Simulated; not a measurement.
## Antifluorite K2Te

The numbers are results of Hartree–Fock (PAW), not measurements.

Settings: plane-wave cutoff 460 eV, 6×6×6 k mesh, Fermi–Dirac smearing 0.01 eV, scalar-relativistic PAW data made under PBE.

Cell (relaxed at this level):

```
K2Te
1.0
    0.00000     4.24010     4.24010
    4.24010     0.00000     4.24010
    4.24010     4.24010     0.00000
K Te
2 1
Direct
  0.25000   0.25000   0.25000
  0.75000   0.75000   0.75000
  0.00000   0.00000   0.00000
```

```
Quantity                                       Result
-------------------------------------------  --------
bulk modulus                                 12.0 GPa
band gap                                      7.58 eV
smallest direct gap on the k points sampled   7.59 eV
```

Note: the cell's volume is over a tenth larger than the published one (Hartree–Fock leaves out electron correlation, dispersion included, and so tends to give too large cells for such soft ionic crystals); the relaxation could not lower the start's symmetry, so the cell can be a saddle point above a distorted one.

Spin–orbit coupling is not included; with these elements it can move the gap by several tenths of an eV or more.

Static lattice: no zero-point or thermal effects.

It cost very roughly 19 core-minutes of CPU time.
